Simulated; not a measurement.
Subject: the energy of configuration A over configuration B. The value is E(A) − E(B).

Cell A: a slab of Al (fcc, Fm-3m) cut along (111), 92 atoms, hexagonal cell of 11.27 Å (109.9 Å²), symmetry P3m1 within 0.02 Å, 12.7 Å thick under 17 Å of vacuum, in-plane vectors held at the crystal's; planes from bottom to top: Al16 × 5 | C6H6, its two faces unlike (dipole correction applied); added, foreign or displaced atoms, above the top plane: C6H6 with no bond to the solid, its nearest contact C···Al 3.49 Å; spin state with PBE: run without spin, k-point mesh 4×4×1.
```
CELL_PARAMETERS angstrom
     11.26585     0.00000     0.00000
      5.63292     9.75651     0.00000
      0.00000     0.00000    30.11591
ATOMIC_POSITIONS crystal
  Al 0.91675 0.16663 0.26966
  Al 0.16663 0.16663 0.26966
  Al 0.41668 0.16657 0.26972
  Al 0.66675 0.16657 0.26972
  Al 0.91666 0.41668 0.26962
  Al 0.16657 0.41668 0.26972
  Al 0.41667 0.41667 0.26975
  Al 0.66675 0.41668 0.26972
  Al 0.91659 0.66670 0.26970
  Al 0.16657 0.66675 0.26972
  Al 0.41668 0.66675 0.26972
  Al 0.66670 0.66670 0.26970
  Al 0.91666 0.91666 0.26962
  Al 0.16663 0.91675 0.26966
  Al 0.41668 0.91666 0.26962
  Al 0.66670 0.91659 0.26970
  Al 0.99999 0.99999 0.34779
  Al 0.25002 0.99999 0.34779
  Al 0.49999 0.99988 0.34787
  Al 0.75012 0.99988 0.34787
  Al 0.99999 0.25002 0.34779
  Al 0.24994 0.24994 0.34788
  Al 0.50007 0.24987 0.34789
  Al 0.75012 0.24994 0.34788
  Al 0.99988 0.49999 0.34787
  Al 0.24987 0.50007 0.34789
  Al 0.50007 0.50007 0.34789
  Al 0.75012 0.49999 0.34787
  Al 0.99988 0.75012 0.34787
  Al 0.24994 0.75012 0.34788
  Al 0.49999 0.75012 0.34787
  Al 0.75000 0.75000 0.34786
  Al 0.08333 0.08333 0.42463
  Al 0.33335 0.08320 0.42476
  Al 0.58344 0.08313 0.42471
  Al 0.83345 0.08320 0.42476
  Al 0.08320 0.33335 0.42476
  Al 0.33326 0.33326 0.42462
  Al 0.58349 0.33326 0.42462
  Al 0.83345 0.33335 0.42476
  Al 0.08313 0.58344 0.42471
  Al 0.33326 0.58349 0.42462
  Al 0.58344 0.58344 0.42471
  Al 0.83330 0.58340 0.42480
  Al 0.08320 0.83345 0.42476
  Al 0.33335 0.83345 0.42476
  Al 0.58340 0.83330 0.42480
  Al 0.83330 0.83330 0.42480
  Al 0.91668 0.16666 0.50165
  Al 0.16666 0.16666 0.50165
  Al 0.41681 0.16657 0.50143
  Al 0.66662 0.16657 0.50143
  Al 0.91666 0.41668 0.50174
  Al 0.16657 0.41681 0.50143
  Al 0.41667 0.41667 0.50122
  Al 0.66662 0.41681 0.50143
  Al 0.91672 0.66664 0.50180
  Al 0.16657 0.66662 0.50143
  Al 0.41681 0.66662 0.50143
  Al 0.66664 0.66664 0.50180
  Al 0.91666 0.91666 0.50174
  Al 0.16666 0.91668 0.50165
  Al 0.41668 0.91666 0.50174
  Al 0.66664 0.91672 0.50180
  Al 0.99998 0.99998 0.57987
  Al 0.25004 0.99998 0.57987
  Al 0.49990 0.00031 0.57993
  Al 0.74979 0.00031 0.57993
  Al 0.99998 0.25004 0.57987
  Al 0.25004 0.25004 0.57931
  Al 0.49985 0.25030 0.57951
  Al 0.74992 0.25004 0.57931
  Al 0.00031 0.49990 0.57993
  Al 0.25030 0.49985 0.57951
  Al 0.49985 0.49985 0.57951
  Al 0.74979 0.49990 0.57993
  Al 0.00031 0.74979 0.57993
  Al 0.25004 0.74992 0.57931
  Al 0.49990 0.74979 0.57993
  Al 0.75000 0.75000 0.57995
  C  0.29258 0.54072 0.69221
  C  0.41670 0.54072 0.69221
  C  0.54072 0.41670 0.69221
  C  0.54072 0.29258 0.69221
  C  0.41670 0.29258 0.69221
  C  0.29258 0.41670 0.69221
  H  0.19581 0.63749 0.69176
  H  0.41671 0.63749 0.69176
  H  0.63749 0.41671 0.69176
  H  0.63749 0.19581 0.69176
  H  0.41671 0.19581 0.69176
  H  0.19581 0.41671 0.69176
```

Cell B: a slab of Al (fcc, Fm-3m) cut along (111), 92 atoms, hexagonal cell of 11.27 Å (109.9 Å²), symmetry P3m1 within 0.02 Å, 13.6 Å thick under 19 Å of vacuum, in-plane vectors held at the crystal's; planes from bottom to top: Al16 × 5 | C6H6, its two faces unlike (dipole correction applied); added, foreign or displaced atoms, above the top plane: C6H6 with no bond to the solid, its nearest contact C···Al 4.29 Å; spin state with PBE: run without spin, k-point mesh 4×4×1.
```
Al40C3H3
1.0
   11.26585     0.00000     0.00000
    5.63292     9.75651     0.00000
    0.00000     0.00000    32.08286
Al C H
80 6 6
Direct
  0.91667   0.16667   0.25760
  0.16667   0.16667   0.25760
  0.41667   0.16667   0.25760
  0.66666   0.16667   0.25760
  0.91666   0.41667   0.25759
  0.16667   0.41667   0.25760
  0.41667   0.41667   0.25761
  0.66666   0.41667   0.25760
  0.91667   0.66667   0.25759
  0.16667   0.66666   0.25760
  0.41667   0.66666   0.25760
  0.66667   0.66667   0.25759
  0.91666   0.91666   0.25759
  0.16667   0.91667   0.25760
  0.41667   0.91666   0.25759
  0.66667   0.91667   0.25759
  0.99999   0.99999   0.33094
  0.25002   0.99999   0.33094
  0.50000   0.00001   0.33093
  0.74999   0.00001   0.33093
  0.99999   0.25002   0.33094
  0.25002   0.25002   0.33095
  0.49999   0.25001   0.33096
  0.74997   0.25002   0.33095
  0.00001   0.50000   0.33093
  0.25001   0.49999   0.33096
  0.49999   0.49999   0.33096
  0.74999   0.50000   0.33093
  0.00001   0.74999   0.33093
  0.25002   0.74997   0.33095
  0.50000   0.74999   0.33093
  0.75000   0.75000   0.33092
  0.08333   0.08333   0.40314
  0.33337   0.08336   0.40317
  0.58331   0.08338   0.40318
  0.83328   0.08336   0.40317
  0.08336   0.33337   0.40317
  0.33336   0.33336   0.40322
  0.58328   0.33336   0.40322
  0.83328   0.33337   0.40317
  0.08338   0.58331   0.40318
  0.33336   0.58328   0.40322
  0.58331   0.58331   0.40318
  0.83333   0.58333   0.40314
  0.08336   0.83328   0.40317
  0.33337   0.83328   0.40317
  0.58333   0.83333   0.40314
  0.83333   0.83333   0.40314
  0.91657   0.16672   0.47538
  0.16672   0.16672   0.47538
  0.41671   0.16678   0.47549
  0.66651   0.16678   0.47549
  0.91665   0.41669   0.47538
  0.16678   0.41671   0.47549
  0.41667   0.41667   0.47562
  0.66651   0.41671   0.47549
  0.91672   0.66664   0.47538
  0.16678   0.66651   0.47549
  0.41671   0.66651   0.47549
  0.66664   0.66664   0.47538
  0.91665   0.91665   0.47538
  0.16672   0.91657   0.47538
  0.41669   0.91665   0.47538
  0.66664   0.91672   0.47538
  0.99999   0.99999   0.54870
  0.25002   0.99999   0.54870
  0.49999   0.00007   0.54878
  0.74994   0.00007   0.54878
  0.99999   0.25002   0.54870
  0.25006   0.25006   0.54889
  0.49994   0.25012   0.54926
  0.74987   0.25006   0.54889
  0.00007   0.49999   0.54878
  0.25012   0.49994   0.54926
  0.49994   0.49994   0.54926
  0.74994   0.49999   0.54878
  0.00007   0.74994   0.54878
  0.25006   0.74987   0.54889
  0.49999   0.74994   0.54878
  0.75000   0.75000   0.54868
  0.29271   0.54062   0.68060
  0.41667   0.54062   0.68060
  0.54062   0.41667   0.68060
  0.54062   0.29271   0.68060
  0.41667   0.29271   0.68060
  0.29271   0.41667   0.68060
  0.19599   0.63734   0.68077
  0.41667   0.63734   0.68077
  0.63734   0.41667   0.68077
  0.63734   0.19599   0.68077
  0.41667   0.19599   0.68077
  0.19599   0.41667   0.68077
```

Plane-wave PAW calculations with the program, its default PAW set, cutoff 420 eV, 500 eV for r2SCAN. The structures were relaxed with PBE+D3(BJ), within the held lattices, till forces fell under the threshold below; other levels are single points on them. Both cells hold the molecule flat over the same site, with nearest C···Al contacts of 3.49 Å in A and 4.29 Å in B. B is most likely no minimum of its own: so far out the pull on each atom is weak enough to meet the force threshold, so the value compares two heights of one adsorption site, not two stable configurations. Neutral cells; Fermi-Dirac smearing of at most 0.10 eV in the solids, energies taken to zero width. The lattices are those relaxed with PBE+D3(BJ), so at other levels the solids can be strained, which adds to the spread. Larger cells are relaxed from a start prepared with the learned potential CHGNet, on a coarser mesh till forces fall under 0.03 eV/Å, which some starts already meet. A dispersion term (D3(BJ), or D4 for r2SCAN) was computed beside these levels and is taken off wherever the name lacks it. No zero-point or thermal terms. No structure search was made; lower ones may exist. No correction for cell size. Cell A has symmetry P3m1 within 0.02 Å and got no random move, so less symmetric positions, which may lie lower, weren't tried. Cell B has symmetry P3m1 within 0.02 Å and got no random move, so less symmetric positions, which may lie lower, weren't tried.

Problem. Estimate the value that PBE+D3(BJ) returns for this input.

Solution. -0.17 eV for A less B, so A lies lower.

Problem. How does the value move with the functional?

Solution. 
```json
[
 {"Functional": "PBE", "value (eV)": "0.10", "less PBE+D3(BJ)": "0.27"},
 {"Functional": "r2SCAN", "value (eV)": "0.02", "less PBE+D3(BJ)": "0.19"},
 {"Functional": "r2SCAN+D4", "value (eV)": "-0.09", "less PBE+D3(BJ)": "0.08"}
]
```

The levels shown span 0.27 eV, from PBE+D3(BJ) (-0.17) to PBE (0.10). They disagree on the sign.
